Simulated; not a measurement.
**Amorphous Al₂₈O₄₂C**

A CHGNet melt-quench gave the starting glass, which DFT then relaxed. O atoms were pushed apart under 1.9 Å during the dynamics, to hinder bonds among them. The hot cell started wider than the set density and was brought back towards it in steps. It is the lowest in DFT energy of 2 quenches. It is a model cell: composition and starting density were chosen by hand, and all elements were melted together. No dispersion term was used.

Methods: PBE, scalar-relativistic without spin-orbit coupling; r2SCAN, scalar-relativistic without spin-orbit coupling; HSE06, scalar-relativistic without spin-orbit coupling. Geometry, pressure, stress and energy are those of the PBE run. Its sampling: a 2×2×2 Γ-centred mesh; Fermi-Dirac width 0.02 eV; no spin polarisation. Other functionals are single points at the zone centre (r2SCAN at 500 eV; exact exchange cut at the cell's faces), free to take moments where seeds were set. At PBE the levels at the filled edge of the gap are localised (band-tail or defect states), and the nearest spread-out levels lie 4.5 eV apart at the zone centre.

```yaml
number_of_atoms_in_the_cell: 71
Density (held, not predicted): 3.09 g/cm³
volume_per_atom: 10.90 Å³
Pressure on a 2×2×2 Γ-centred mesh: 2.04 GPa
Largest force and stress component on that mesh (the relaxation ran on the zone centre alone): 0.32 eV/Å and 2.4 GPa
Level gap on a 2×2×2 Γ-centred mesh (PBE): 1.75 eV
Level gap at the zone centre (PBE): 2.12 eV
Level gap at the zone centre (r2SCAN): 2.40 eV
Level gap at the zone centre (HSE06): 3.00 eV
```

Neighbours within Al-Al 2.66 Å, Al-O 2.26 Å, Al-C 2.17 Å, O-O 1.58 Å, O-C 1.70 Å, C-C 1.78 Å count as bonded. Two cations that share two anions don't count as bonded, nor two that share one unless they lie closer than Al-Al 2.59 Å, Al-C 2.11 Å, C-C 1.63 Å.

The mean coordination of Al is 4.54 (14 with 4, 13 with 5, 1 with 6) and the mean coordination of O is 3.00 (2 with 2, 38 with 3, 2 with 4). The mean coordination of C comes out as 3.00 (1 with 3) and the mean Al-O bond is 1.849 Å (spread 0.092 Å, 124 counted). The mean Al-Al close contact comes out as 2.615 Å (spread 0.000 Å, 1 counted).

Its density started from a set value of 3.09 g/cm³. The simulated quench (nominally 340 K/ps over its main leg) is rapid and tends to freeze in more defects than a deposited or slowly cooled glass has. A cell of this size samples the disorder only roughly. The volume was held where the preparation left it, at a PBE pressure of 2.0 GPa. Stress components on the final sampling reach 2.4 GPa. On a 2×2×2 Γ-centred mesh force components of up to 0.32 eV/Å stay, since the relaxation ran on the zone centre alone.
